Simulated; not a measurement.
InAgTe2: pressure 4.5 GPa

Take InAgTe₂ in the chalcopyrite structure (space group I-42d, No. 122; a = 6.3535 Å, c = 12.6374 Å) as the base.

Now apply this change: cell and atoms relaxed at a pressure of 4.5 GPa.

All numbers come from Kohn–Sham DFT with the LDA functional, run with PAW and 420 eV plane waves, without spin-orbit coupling. k-mesh 7×7×7 (Γ-centred); smearing 0.05 eV (Fermi–Dirac).

- Volume per atom = 29.57 Å³ (base 31.88 Å³)
- Density = 6.71 g/cm³ (base 6.22 g/cm³)
- c/a ratio = 1.986 (base 1.989)
- Enthalpy H = E + PV relative to the base's energy = +0.86 eV/atom
- Band gap = 0.23 eV (base zero)
- Valence-band top at Γ (three highest levels, from the VBM) = 0.00, -0.07, -0.07 eV
- Valley order (the lowest conduction-band minima on the path, energy above the VBM, named in the base's zone) = Γ 0.23 eV; X (0, 0, 1/2) 0.88 eV; M (1/2, 1/2, 1/2) 1.43 eV (base Γ 0.04 eV; X (0, 0, 1/2) 0.80 eV; M (1/2, 1/2, 1/2) 1.43 eV)

Final structure:

```
InAgTe2
1.0
   -3.09954     3.09954     6.15686
    3.09954    -3.09954     6.15686
    3.09954     3.09954    -6.15686
In Te Ag
2 4 2
Direct
  0.50000   0.50000   0.00000
  0.25000   0.75000   0.50000
  0.37500   0.36390   0.48890
  0.63610   0.12500   0.01110
  0.87500   0.88610   0.51110
  0.11390   0.62500   0.98890
  0.00000   0.00000   0.00000
  0.75000   0.25000   0.50000
```

Cost of the whole job for the changed cell (relaxation, final SCF and bands): very roughly 10 core-minutes.

Spin-orbit coupling, missing from the scalar runs, can matter with Te. Load acts through the strain it causes; cell and atoms are relaxed under it. No phonon test of stability was made. The final runs are not spin-polarised. Gaps under 0.05 eV, about the width of the smearing, are given as zero. A zero or small gap of InAgTe2 can be the functional's error rather than a property of the material.
